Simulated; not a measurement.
Ta under a change: tensor shear ε_xy = +0.29 %

The reference is Ta in the bcc (W type) structure (space group Im-3m, No. 229; a = 3.3205 Å; relaxed with 0.1 eV smearing). Axes: x, y, z lie along the cube axes.

Perturbation: tensor shear ε_xy = +0.29 % (engineering shear γ = 0.0058); the atoms relax in the strained cell.

All numbers come from PBE/PAW, without spin-orbit coupling. k-mesh 28×28×28 (Γ-centred); smearing 0.1 eV (Fermi–Dirac).

The space group changes from Im-3m (No. 229) to Fmmm (No. 69) and the shortest interatomic distance decreases by 0.0105 bohr, from 5.434 bohr to 5.424 bohr. The energy stays essentially unchanged and the pressure (mean of the normal stresses, compression positive) stays 0.0 GPa. The band gap remains zero and the stress (xx, yy, zz, yz, xz, xy; compression positive) is (0.0, 0.0, 0.0, 0.0, 0.0, -0.4) GPa.

Final structure:

```xyz
1
Lattice="-1.6554 1.6554 1.6602 1.6554 -1.6554 1.6602 1.6650 1.6650 -1.6602" Properties=species:S:1:pos:R:3 pbc="T T T"
Ta     0.0000     0.0000     0.0000
```

Cost of the whole job for the changed cell (relaxation, final SCF and bands): around 60 core-seconds (rough).

Whether these cells are dynamically stable was not tested. The final runs are not spin-polarised.
